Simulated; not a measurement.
The reference is ZnSiP2 in the chalcopyrite structure (space group I-42d, No. 122).

```yaml
crystal:
  lattice:
    - [-2.65320, 2.65320, 5.18990]
    - [2.65320, -2.65320, 5.18990]
    - [2.65320, 2.65320, -5.18990]
  atoms:
    - { symbol: Zn, position: [0.00000, 0.00000, 0.00000] }
    - { symbol: Zn, position: [0.75000, 0.25000, 0.50000] }
    - { symbol: Si, position: [0.50000, 0.50000, 0.00000] }
    - { symbol: Si, position: [0.25000, 0.75000, 0.50000] }
    - { symbol: P, position: [0.87500, 0.86208, 0.48708] }
    - { symbol: P, position: [0.13792, 0.62500, 0.01292] }
    - { symbol: P, position: [0.37500, 0.38792, 0.51292] }
    - { symbol: P, position: [0.61208, 0.12500, 0.98708] }
```

Cartesian axes are those of the cell as printed.

All numbers come from DFT with LDA, PAW potentials and a 420 eV plane-wave cutoff, spin-orbit coupling left out.

Base values:

| Quantity | Result |
|---|---|
| Width of the top valence band | 1.35 eV |
| Hole mass | 0.17 mₑ along c, 0.36 mₑ across (at Γ) |

It is then changed as follows: uniaxial strain ε_zz = −0.75 %, all other strain components held at zero, atoms relaxed at fixed cell.

Problem. What does the calculation give for the stress after the change?

Solution. The stress (xx, yy, zz, yz, xz, xy; compression positive) is (0.55, 0.55, 1.15, 0.00, 0.00, 0.00) GPa.

Problem. Predict the new energy relative to the base.

Solution. The energy rises by 0.5 meV/atom.

Problem. What happens to the width of the top valence band?

Solution. The width of the top valence band increases by 0.043 eV, from 1.35 eV to 1.40 eV.

Problem. Predict the new hole mass.

Solution. The hole mass changes from 0.17 mₑ along c, 0.36 mₑ across (at Γ) to 0.17 mₑ along z, 0.35 mₑ across (at Γ).

The levels and masses belong to the bands next to the band gap. Effective masses come from finite differences of ±0.01 Å⁻¹. Stability against distortions was not tested.
